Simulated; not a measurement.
Start of a relaxation of WSe2 on GaSe (WSe2 trigonal-prismatic (1H); layers strained to one cell):

```yaml
crystal:
  lattice:
    - [9.97690, 0.00000, 0.00000]
    - [-4.98845, 8.64025, 0.00000]
    - [0.00000, 0.00000, 29.36000]
  atoms:
    - { symbol: Se, position: [0.33333, 0.66667, 0.30654] }
    - { symbol: Se, position: [0.19048, 0.95238, 0.30654] }
    - { symbol: Se, position: [0.47619, 0.38095, 0.30654] }
    - { symbol: Se, position: [0.76190, 0.80952, 0.30654] }
    - { symbol: Se, position: [0.61905, 0.09524, 0.30654] }
    - { symbol: Se, position: [0.90476, 0.52381, 0.30654] }
    - { symbol: Se, position: [0.04762, 0.23809, 0.30654] }
    - { symbol: Ga, position: [0.38095, 0.90476, 0.34639] }
    - { symbol: Ga, position: [0.23809, 0.19048, 0.34639] }
    - { symbol: Ga, position: [0.52381, 0.61905, 0.34639] }
    - { symbol: Ga, position: [0.80952, 0.04762, 0.34639] }
    - { symbol: Ga, position: [0.66667, 0.33333, 0.34639] }
    - { symbol: Ga, position: [0.95238, 0.76191, 0.34639] }
    - { symbol: Ga, position: [0.09524, 0.47619, 0.34639] }
    - { symbol: Ga, position: [0.38095, 0.90476, 0.43018] }
    - { symbol: Ga, position: [0.23809, 0.19048, 0.43018] }
    - { symbol: Ga, position: [0.52381, 0.61905, 0.43018] }
    - { symbol: Ga, position: [0.80952, 0.04762, 0.43018] }
    - { symbol: Ga, position: [0.66667, 0.33333, 0.43018] }
    - { symbol: Ga, position: [0.95238, 0.76191, 0.43018] }
    - { symbol: Ga, position: [0.09524, 0.47619, 0.43018] }
    - { symbol: Se, position: [0.33333, 0.66667, 0.47003] }
    - { symbol: Se, position: [0.19048, 0.95238, 0.47003] }
    - { symbol: Se, position: [0.47619, 0.38095, 0.47003] }
    - { symbol: Se, position: [0.76190, 0.80952, 0.47003] }
    - { symbol: Se, position: [0.61905, 0.09524, 0.47003] }
    - { symbol: Se, position: [0.90476, 0.52381, 0.47003] }
    - { symbol: Se, position: [0.04762, 0.23809, 0.47003] }
    - { symbol: Se, position: [0.44444, 0.22222, 0.57902] }
    - { symbol: Se, position: [0.44444, 0.55556, 0.57902] }
    - { symbol: Se, position: [0.44444, 0.88889, 0.57902] }
    - { symbol: Se, position: [0.77778, 0.22222, 0.57902] }
    - { symbol: Se, position: [0.77778, 0.55556, 0.57902] }
    - { symbol: Se, position: [0.77778, 0.88889, 0.57902] }
    - { symbol: Se, position: [0.11111, 0.22222, 0.57902] }
    - { symbol: Se, position: [0.11111, 0.55556, 0.57902] }
    - { symbol: Se, position: [0.11111, 0.88889, 0.57902] }
    - { symbol: W, position: [0.33333, 0.33333, 0.63624] }
    - { symbol: W, position: [0.33333, 0.66667, 0.63624] }
    - { symbol: W, position: [0.33333, 0.00000, 0.63624] }
    - { symbol: W, position: [0.66667, 0.33333, 0.63624] }
    - { symbol: W, position: [0.66667, 0.66667, 0.63624] }
    - { symbol: W, position: [0.66667, 0.00000, 0.63624] }
    - { symbol: W, position: [0.00000, 0.33333, 0.63624] }
    - { symbol: W, position: [0.00000, 0.66667, 0.63624] }
    - { symbol: W, position: [0.00000, 0.00000, 0.63624] }
    - { symbol: Se, position: [0.44444, 0.22222, 0.69346] }
    - { symbol: Se, position: [0.44444, 0.55556, 0.69346] }
    - { symbol: Se, position: [0.44444, 0.88889, 0.69346] }
    - { symbol: Se, position: [0.77778, 0.22222, 0.69346] }
    - { symbol: Se, position: [0.77778, 0.55556, 0.69346] }
    - { symbol: Se, position: [0.77778, 0.88889, 0.69346] }
    - { symbol: Se, position: [0.11111, 0.22222, 0.69346] }
    - { symbol: Se, position: [0.11111, 0.55556, 0.69346] }
    - { symbol: Se, position: [0.11111, 0.88889, 0.69346] }
```

These are PBE+D3(BJ) (plane waves to 420 eV, PAW) values and carry that method's errors. No spin–orbit coupling. Its k-point mesh 3×3×1, Fermi–Dirac width 0.01 eV. A dipole correction is on.

Held fixed: the whole cell; free forces relaxed under 0.02 eV/Å.

Problem. What does it relax into, and how much energy is released?

Solution. The energy falls by 0.114 eV, and the end has space group P3, which the start had and the run cannot lower; the largest move of an atom within the cell is 0.106 Å (Se37).

```yaml
crystal:
  lattice:
    - [9.97690, 0.00000, 0.00000]
    - [-4.98845, 8.64025, 0.00000]
    - [0.00000, 0.00000, 29.36000]
  atoms:
    - { symbol: Se, position: [0.33333, 0.66667, 0.30322] }
    - { symbol: Se, position: [0.19079, 0.95262, 0.30397] }
    - { symbol: Se, position: [0.47693, 0.38106, 0.30376] }
    - { symbol: Se, position: [0.76183, 0.80921, 0.30397] }
    - { symbol: Se, position: [0.61894, 0.09587, 0.30376] }
    - { symbol: Se, position: [0.90413, 0.52307, 0.30376] }
    - { symbol: Se, position: [0.04738, 0.23817, 0.30397] }
    - { symbol: Ga, position: [0.38133, 0.90418, 0.34384] }
    - { symbol: Ga, position: [0.23866, 0.19131, 0.34395] }
    - { symbol: Ga, position: [0.52285, 0.61867, 0.34384] }
    - { symbol: Ga, position: [0.80869, 0.04735, 0.34395] }
    - { symbol: Ga, position: [0.66667, 0.33333, 0.34448] }
    - { symbol: Ga, position: [0.95265, 0.76134, 0.34395] }
    - { symbol: Ga, position: [0.09582, 0.47715, 0.34384] }
    - { symbol: Ga, position: [0.38165, 0.90404, 0.42715] }
    - { symbol: Ga, position: [0.23892, 0.19193, 0.42709] }
    - { symbol: Ga, position: [0.52239, 0.61835, 0.42715] }
    - { symbol: Ga, position: [0.80807, 0.04699, 0.42709] }
    - { symbol: Ga, position: [0.66667, 0.33333, 0.42799] }
    - { symbol: Ga, position: [0.95301, 0.76108, 0.42709] }
    - { symbol: Ga, position: [0.09596, 0.47761, 0.42715] }
    - { symbol: Se, position: [0.33333, 0.66667, 0.46804] }
    - { symbol: Se, position: [0.19184, 0.95356, 0.46668] }
    - { symbol: Se, position: [0.47605, 0.38190, 0.46791] }
    - { symbol: Se, position: [0.76172, 0.80816, 0.46668] }
    - { symbol: Se, position: [0.61810, 0.09415, 0.46791] }
    - { symbol: Se, position: [0.90585, 0.52395, 0.46791] }
    - { symbol: Se, position: [0.04644, 0.23828, 0.46668] }
    - { symbol: Se, position: [0.44399, 0.22104, 0.58202] }
    - { symbol: Se, position: [0.44474, 0.55580, 0.58193] }
    - { symbol: Se, position: [0.44420, 0.88894, 0.58193] }
    - { symbol: Se, position: [0.77896, 0.22295, 0.58202] }
    - { symbol: Se, position: [0.77705, 0.55601, 0.58202] }
    - { symbol: Se, position: [0.77833, 0.89045, 0.58261] }
    - { symbol: Se, position: [0.11212, 0.22167, 0.58261] }
    - { symbol: Se, position: [0.11106, 0.55526, 0.58193] }
    - { symbol: Se, position: [0.10955, 0.88788, 0.58261] }
    - { symbol: W, position: [0.33424, 0.33352, 0.63901] }
    - { symbol: W, position: [0.33333, 0.66667, 0.63879] }
    - { symbol: W, position: [0.33281, 0.99934, 0.63900] }
    - { symbol: W, position: [0.66667, 0.33333, 0.63875] }
    - { symbol: W, position: [0.66653, 0.66719, 0.63900] }
    - { symbol: W, position: [0.66648, 0.00072, 0.63901] }
    - { symbol: W, position: [0.00066, 0.33347, 0.63900] }
    - { symbol: W, position: [0.99928, 0.66576, 0.63901] }
    - { symbol: W, position: [0.00000, 0.00000, 0.63949] }
    - { symbol: Se, position: [0.44482, 0.22190, 0.69578] }
    - { symbol: Se, position: [0.44448, 0.55586, 0.69579] }
    - { symbol: Se, position: [0.44414, 0.88862, 0.69579] }
    - { symbol: Se, position: [0.77810, 0.22292, 0.69578] }
    - { symbol: Se, position: [0.77708, 0.55518, 0.69578] }
    - { symbol: Se, position: [0.77713, 0.88921, 0.69606] }
    - { symbol: Se, position: [0.11208, 0.22287, 0.69606] }
    - { symbol: Se, position: [0.11138, 0.55552, 0.69579] }
    - { symbol: Se, position: [0.11079, 0.88792, 0.69606] }
```
